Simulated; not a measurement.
Functionals compared on a constructed model of the (100) surface of silicon, top plane replaced by Sn dimers, 2x1 (bottom of the slab: monofluoride dimers), in the program (plane waves, PAW). The structure was relaxed with PBE; the other rows are single points on it. Cutoff 420 eV (500 eV for r2SCAN).

Set-up: 18 atoms, 11.7 Å thick at the start with caps and adatoms (thin: gaps and levels are the slab's own); mesh 4x7x1; 0.025 eV smearing; dipole correction on; 4 atoms held, the rest relaxed; start symmetry kept, larger cells not searched; no spin (no spin-polarised run to compare, though such a face may carry moments), no spin-orbit, no U. The slab shows no gap on its mesh. It is one candidate, not shown to be the stable structure of the face. These notes are the PBE run's.

```tsv
functional	work function of the top face (eV)	rough cost of the single point
PBE	4.12	–
r2SCAN	___	around 4 core-minutes (rough)
```

Problem. What belongs in the gaps?

Solution. 
- r2SCAN, work function of the top face (eV): 4.23

The program is a quantum-chemistry and plane-wave code.
